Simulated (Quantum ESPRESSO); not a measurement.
A series of runs on CuInS₂ (I-42d, 8 atoms in the cell)

```xyz
8
Lattice="-2.7741 2.7741 5.5934 2.7741 -2.7741 5.5934 2.7741 2.7741 -5.5934" Properties=species:S:1:pos:R:3 pbc="T T T"
In     0.0000     0.0000     5.5934
In     2.7741     0.0000     2.7967
Cu     0.0000     0.0000     0.0000
Cu     0.0000     2.7741     2.7967
S      1.4980     1.3870     6.9917
S      4.1611     1.2761    -1.3983
S      1.2761     1.3870     1.3983
S     -1.3870     1.4980     4.1950
```

Base run A: PBE, PSlibrary PAW (PBE) pseudopotentials in Quantum ESPRESSO, self-consistent single point.

Its settings: ecutwfc = 50 Ry; ecutrho = 300 Ry; occupations = smearing; smearing = gauss; degauss = 0.00147 Ry; K_POINTS = automatic 4 4 4 0 0 0; conv_thr = 1e-10 Ry; mixing_beta = 0.3.

The starting cell has typed, rounded lattice constants, without a prior relaxation at this level. Its lattice was rescaled by a random factor within 2.5 % of one. Spin polarisation is off.

ΔF is the free energy per atom less that of run A. A dash stands where there is no value to compare (another energy zero or no entropy term, no result, no spin, no clean gap, or a mesh too coarse for one). 

Runs:
- B: parallel starting moments (0 0 0.05 0.05 0 0 0 0 μB); nspin: default → 2
- C: parallel starting moments (0 0 0.25 0.25 0 0 0 0 μB); nspin: default → 2
- D: parallel starting moments (0 0 1 1 0 0 0 0 μB); nspin: default → 2
- E: parallel starting moments (0 0 1.5 1.5 0 0 0 0 μB); nspin: default → 2
- F: opposed starting moments (0 0 1 -1 0 0 0 0 μB); nspin: default → 2

```
run  ΔF (meV/atom)  pressure (GPa)  largest force (eV/Å)  gap on the mesh (eV)  k-points
---  -------------  --------------  --------------------  --------------------  --------
A             0.00            0.95                 0.557                 0.095        13
B             0.12            0.95                 0.557                 0.095        13
C             0.12            0.95                 0.557                 0.095        13
D             0.12            0.95                 0.557                 0.095        13
E             0.12            0.95                 0.557                 0.095        13
F             0.12            0.95                 0.557                 0.095        14
```

Lowest: runs A, B, C, D, E, F: all ended within 1 meV/atom. The opposed starting moments of run F vanished. States that were not tried could lie lower.
